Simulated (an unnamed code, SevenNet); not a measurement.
**How the lattice parameter c of LaC2 (I4/mmm, No. 139) moves with the method**

No measured value is used here.

| level (code) | value (Å) |
|---|---|
| SevenNet-0 | 6.578 |
| LDA (unnamed code) | 6.494 |
| PBE (unnamed code) | 6.575 |
| PBE-D4 (unnamed code) | ___ |
| r²SCAN (unnamed code) | 6.575 |

### Question
Some entries are withheld; supply them.

### Answer

- PBE-D4 (unnamed code), value (Å): 6.539

The unnamed code's density-functional and Hartree–Fock values are scalar-relativistic unless marked +SOC, with PAW data made under PBE.

Machine-learned potentials (SevenNet-0) are trained on DFT data: a solid inside that data is no test of them.
